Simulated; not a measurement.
Cell of WSe2 on hBN (WSe2 trigonal-prismatic (1H); the planes next to the gap being B/N below and Se above; layers strained to one cell), with its geometry taken from a PBE+D3(BJ) run:

```yaml
crystal:
  lattice:
    - [6.63771, 0.00000, 0.00000]
    - [-3.31886, 5.74843, 0.00000]
    - [0.00000, 0.00000, 24.81000]
  atoms:
    - { symbol: B, position: [0.19050, 0.23803, 0.36331] }
    - { symbol: B, position: [0.33333, 0.66667, 0.36406] }
    - { symbol: B, position: [0.47613, 0.09521, 0.36374] }
    - { symbol: B, position: [0.61907, 0.52387, 0.36374] }
    - { symbol: B, position: [0.76197, 0.95247, 0.36331] }
    - { symbol: B, position: [0.90479, 0.38093, 0.36374] }
    - { symbol: B, position: [0.04753, 0.80950, 0.36331] }
    - { symbol: N, position: [0.23800, 0.04747, 0.36303] }
    - { symbol: N, position: [0.38096, 0.47613, 0.36386] }
    - { symbol: N, position: [0.52387, 0.90483, 0.36386] }
    - { symbol: N, position: [0.66667, 0.33333, 0.36396] }
    - { symbol: N, position: [0.80946, 0.76200, 0.36303] }
    - { symbol: N, position: [0.95253, 0.19054, 0.36303] }
    - { symbol: N, position: [0.09517, 0.61904, 0.36386] }
    - { symbol: Se, position: [0.83265, 0.16644, 0.50123] }
    - { symbol: Se, position: [0.83356, 0.66621, 0.50123] }
    - { symbol: Se, position: [0.33379, 0.16735, 0.50123] }
    - { symbol: Se, position: [0.33333, 0.66667, 0.50125] }
    - { symbol: W, position: [0.00000, 0.00000, 0.56848] }
    - { symbol: W, position: [0.00000, 0.49976, 0.56860] }
    - { symbol: W, position: [0.49976, 0.00000, 0.56860] }
    - { symbol: W, position: [0.50024, 0.50024, 0.56860] }
    - { symbol: Se, position: [0.83324, 0.16635, 0.63595] }
    - { symbol: Se, position: [0.83365, 0.66689, 0.63595] }
    - { symbol: Se, position: [0.33311, 0.16676, 0.63595] }
    - { symbol: Se, position: [0.33333, 0.66667, 0.63599] }
```

Level of theory: PBE+D3(BJ) with spin-orbit coupling (plane waves to 420 eV, PAW).  Its k-point mesh 6×6×1, Fermi–Dirac width 0.01 eV. A dipole correction is on.

### Question
Give the plane-averaged electrostatic potential energy of an electron along the normal (the smooth PAW potential), about its mean over the cell, from 5 Å under the lowest atom to 5 Å over the highest.

### Answer
```
z (Å) | V (eV)
    4.135 | ############################## 3.63
    4.273 | ############################## 3.63
    4.548 | ############################## 3.63
    4.686 | ############################## 3.63
    4.824 | ############################## 3.63
    5.100 | ############################## 3.63
    5.238 | ############################## 3.63
    5.375 | ############################## 3.63
    5.651 | ############################## 3.63
    5.789 | ############################## 3.63
    5.927 | ############################## 3.62
    6.202 | ############################## 3.62
    6.340 | ############################## 3.62
    6.616 | ############################## 3.61
    6.754 | ############################## 3.60
    6.892 | ############################## 3.58
    7.167 | ############################## 3.50
    7.305 | ############################## 3.43
    7.443 | ############################# 3.31
    7.719 | ############################# 2.83
    7.857 | ############################ 2.36
    7.994 | ############################ 1.60
    8.270 | ######################### -1.45
    8.408 | ##################### -5.11
    8.546 | ############### -10.76
    8.821 | ### -22.34
    8.959 |  -25.18
    9.097 |  -25.00
    9.373 | ######### -16.36
    9.511 | ################ -10.04
    9.648 | ##################### -4.57
    9.924 | ########################### 0.54
   10.062 | ############################ 1.67
   10.200 | ############################# 2.37
   10.475 | ############################# 3.05
   10.613 | ############################# 3.16
   10.889 | ############################# 3.08
   11.027 | ############################# 2.87
   11.165 | ############################# 2.50
   11.440 | ########################### 0.95
   11.578 | ######################### -0.63
   11.716 | ######################## -2.46
   11.992 | ##################### -4.83
   12.129 | ##################### -5.37
   12.267 | #################### -5.70
   12.543 | #################### -6.10
   12.681 | #################### -6.28
   12.819 | ################### -6.49
   13.094 | ################### -6.90
   13.232 | ################### -7.26
   13.370 | ################# -8.28
   13.646 | ############# -12.60
   13.783 | ########### -14.77
   13.921 | ######### -16.36
   14.197 | ######## -16.98
   14.335 | ########## -15.93
   14.610 | ############## -11.84
   14.748 | ################ -9.52
   14.886 | ################## -7.83
   15.162 | ################### -6.82
   15.300 | ################### -6.64
   15.437 | ################### -6.41
   15.713 | #################### -6.04
   15.851 | #################### -5.86
   15.989 | #################### -5.61
   16.264 | ##################### -4.58
   16.402 | ###################### -3.51
   16.540 | ######################## -1.88
   16.816 | ########################### 1.38
   16.954 | ############################ 2.22
   17.091 | ############################# 2.76
   17.367 | ############################## 3.35
   17.505 | ############################## 3.51
   17.643 | ############################## 3.61
   17.918 | ############################## 3.72
   18.056 | ############################## 3.75
   18.194 | ############################## 3.77
   18.470 | ############################## 3.79
   18.608 | ############################## 3.80
   18.883 | ############################## 3.80
   19.021 | ############################## 3.81
   19.159 | ############################## 3.81
   19.434 | ############################## 3.81
   19.572 | ############################## 3.81
   19.710 | ############################## 3.81
   19.986 | ############################## 3.81
   20.124 | ############################## 3.81
   20.262 | ############################## 3.81
   20.537 | ############################## 3.81
   20.675 | ############################## 3.81
```
